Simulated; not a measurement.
Antifluorite Rb2S was calculated with PBE0-D3(BJ) (PAW).

Numerical settings: plane-wave cutoff 460 eV, 6×6×6 k mesh, Fermi–Dirac smearing 0.01 eV, scalar-relativistic PAW data made under PBE.

Computed points:

```json
[
 {"V (Å³/atom)": "35.188", "E − E_lowest (meV/atom)": "6.60", "P (GPa)": "1.154"},
 {"V (Å³/atom)": "36.114", "E − E_lowest (meV/atom)": "1.69", "P (GPa)": "0.558"},
 {"V (Å³/atom)": "37.041", "E − E_lowest (meV/atom)": "0.00", "P (GPa)": "0.038"},
 {"V (Å³/atom)": "37.840", "E − E_lowest (meV/atom)": "0.82", "P (GPa)": "-0.359"},
 {"V (Å³/atom)": "38.893", "E − E_lowest (meV/atom)": "4.71", "P (GPa)": "-0.814"}
]
```

Task: Estimate the bulk modulus from the pressures at 36.114 and 37.840 Å³/atom, and compare it with a fit to all energies.

Result: B = −V dP/dV. Between V = 36.114 and 37.840 Å³/atom, dP/dV = (-0.359 − (0.558))/(37.840 − 36.114) = -0.531 GPa per Å³/atom; at the midpoint 36.977 Å³/atom this gives B ≈ 19.6 GPa. The third-order Birch–Murnaghan fit gives V0 = 37.112 Å³/atom, B0 = 19.3 GPa, B′ = 4.4, which lies 2 % below that estimate.

The computed numbers hold no vibrational or temperature effects.
